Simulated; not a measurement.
## Response to strain in CdSe

Base system: CdSe in the zinc blende structure (space group F-43m, No. 216; a = 6.1332 Å). Axes: x, y, z lie along the cube axes.

Strains are applied to the cell and any free atomic positions relax.

Computed with Kohn–Sham DFT with the r2SCAN functional, run with PAW and 500 eV plane waves, spin-orbit coupling left out.

Candidates:
(a) uniaxial strain ε_zz = −0.50 %
(b) uniaxial strain ε_zz = −2.00 %
(c) uniaxial strain ε_zz = −1.50 %

Notes on the quantities. energy relative to the base: free energy F.

**Question.** Order them by energy relative to the base, lowest first.

**Answer.** (a) uniaxial strain ε_zz = −0.50 % (+0.2 meV/atom), (c) uniaxial strain ε_zz = −1.50 % (+1.3 meV/atom), (b) uniaxial strain ε_zz = −2.00 % (+2.3 meV/atom)

Stability against distortions was not tested.
